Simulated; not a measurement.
Consider a (001) superlattice of 6 double layers of ZnS and 2 of ZnSe (both in the zinc blende type), in-plane lattice that of ZnSe; the cell holds Zn8S6Se2.

All values below come from PBE (plane waves to 420 eV, PAW). Scalar-relativistic, without spin–orbit coupling; PBE gaps are too small against experiment. Its k-point mesh 6×6×1, Fermi–Dirac width 0.01 eV.

### Question
Predict its period and gap.

### Answer
```
Property                                                                               Result
----------------------------------------------------------------------  ---------------------
period                                                                                21.02 Å
in-plane lattice vector                                                               4.054 Å
strain of bulk ZnS held on this lattice, in plane and along the normal  +5.32 %, then -6.40 %
PBE gap of the superlattice over the mesh and listed points off it                    1.48 eV
```
